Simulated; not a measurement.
GaAs/GaAs0.75P0.25 zinc blende (001) superlattice on GaAs (the alloy is one fixed pattern in a 16-atom cell, repeated, and so ordered), space group C2.

GaAs/GaAs0.75P0.25 zinc blende (001) superlattice on GaAs (the alloy is one fixed pattern in a 16-atom cell, repeated, and so ordered): a = b = 8.128 Å, c = 34.100 Å, α = β = γ = 90.00°

All values below come from PBE (plane waves to 420 eV, PAW). No spin–orbit coupling; PBE gaps are too small against experiment. Its k-point mesh 4×4×1, Fermi–Dirac width 0.01 eV.

Task: List the levels next to the gap at Γ of this cell's own (folded) zone, from the top of the valence band (the table ends after a fixed count of bands, which can cut a degenerate set).

Result: 
```json
[
 {"band": "v4", "E − E_v (eV)": "-0.348"},
 {"band": "v3", "E − E_v (eV)": "-0.042"},
 {"band": "v2", "E − E_v (eV)": "-0.041"},
 {"band": "v1", "E − E_v (eV)": "0.000"},
 {"band": "c1", "E − E_v (eV)": "0.246"},
 {"band": "c2", "E − E_v (eV)": "0.883"},
 {"band": "c3", "E − E_v (eV)": "0.886"},
 {"band": "c4", "E − E_v (eV)": "0.903"}
]
```
